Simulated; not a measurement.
Step by step: formation energy of Cr_Co in Co (hcp, P6₃/mmc)

Consider the formation energy of Cr_Co in Co (hcp, P6₃/mmc). Reaction: Cr (bcc) + 63 Co (hcp) → cell A.

A: a supercell of 64 sites of Co (hcp, P6₃/mmc) with Cr on a Co site (12 Co at 2.48–2.50 Å); spin state with PBE: moments up on 63 and down on 1 atoms, net moment 96.6 μB a cell.

Cr (bcc, Im-3m), 2 atoms in the cell; spin state with PBE: moments up on 1 and down on 1 atoms, net moment 0.0 μB a cell.

The program with PAW potentials; structures come from PBE relaxations, nuclei static, no net charge. The program runs with its default PAW set. Other levels take these structures. The lattices are those relaxed with PBE, so at other levels the solids can be strained, which adds to the spread. Larger cells are relaxed from a start prepared with the learned potential CHGNet, on a coarser mesh till forces fall under 0.03 eV/Å, which some starts already meet. A dispersion term (D3(BJ), or D4 for r2SCAN) was computed beside these levels and is taken off wherever the name lacks it. Spin states are those reached from the starting moments, not proven ground states. Mesh and cell size may move defect energies by 0.1 eV or more. Cell A has symmetry P-6m2 within 0.02 Å and got no random move, so less symmetric positions, which may lie lower, weren't tried.

Total energies of the cells in eV, at zero smearing width. They compare only within one column; the weights balance every element.

```tsv
cell	atoms	weight	PBE	PBE+D3(BJ)
A: Co:Cr_Co	64	+1	-326325.02142	-326351.76930
Cr (bcc)	2	−1/2	-6755.49618	-6756.46959
Co (hcp)	64	−63/64	-328073.67190	-328100.31523
```

PBE: (-326325.02142) − 1/2 × (-6755.49618) − 63/64 × (-328073.67190) = 0.247 eV.

PBE+D3(BJ): (-326351.76930) − 1/2 × (-6756.46959) − 63/64 × (-328100.31523) = 0.213 eV.

What follows from the PBE value: With the reservoirs of the reaction as written, and without entropy terms or charged states, the share of sites that hold the defect in equilibrium is roughly exp(−0.25 eV/k_BT) = 0.055 at 1000 K. This is for Co held in the hcp phase; real cobalt is fcc at that temperature.
